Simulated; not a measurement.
**A computed series for Al2O3: response to strain**

The parent structure is Al2O3 in the corundum structure (space group R-3c, No. 167; a = 4.774 Å, c = 13.015 Å (hexagonal axes)). Axes: x lies along a and z along c of the hexagonal cell.

Strains are applied to the cell and any free atomic positions relax.

Calculations: PBEsol (PAW, scalar-relativistic without spin-orbit coupling).

Candidates:
(a) tensor shear ε_xz = +2.00 %
(b) tensor shear ε_xz = +1.60 %
(c) tensor shear ε_xz = +0.40 %
(d) tensor shear ε_xz = +1.20 %

Notes on the quantities. energy relative to the base: free energy F.

Order them by energy relative to the base, highest first.

(a) tensor shear ε_xz = +2.00 % (+6.1 meV/atom), (b) tensor shear ε_xz = +1.60 % (+3.9 meV/atom), (d) tensor shear ε_xz = +1.20 % (+2.2 meV/atom), (c) tensor shear ε_xz = +0.40 % (+0.3 meV/atom)

Whether these cells are dynamically stable was not tested.
